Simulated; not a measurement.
# Defect calculation: Sc on the Ti site in rock-salt TiC

Computed with PBE, PAW (plane waves to 420 eV). Details: 64-site cell; 4×4×4 shifted k-points; start: the Ti site; no Hubbard U; finite-size errors of tenths of an eV; the relaxation kept the symmetry of the starting site.

Neighbours after relaxation, in Å: of the Sc atom: C 2.22, C 2.22, C 2.22, C 2.22, C 2.22, C 2.22.

Formation energies E_f are those of the neutral cell. Chemical conditions: C-rich (Δμ(Ti) = -1.66 eV, Δμ(Sc) = -0.87 eV, bounded by Sc4C3 (I-43d); only phases computed here count, gases as isolated molecules at 0 K). Reference phases: Sc: hcp Sc, Ti: hcp Ti.

```csv
charge,moment (μB),point group,largest move off a lattice site (Å),"E_f, C-rich (eV)"
0,not spin-polarised,Oh,0.05,0.51
```

Point groups are those of the whole cell at tolerances of 0.03 and 0.1 Å ("near" where only the looser one holds); none is given for unsettled states.

All states together cost about 3 core-minutes (a rough figure).
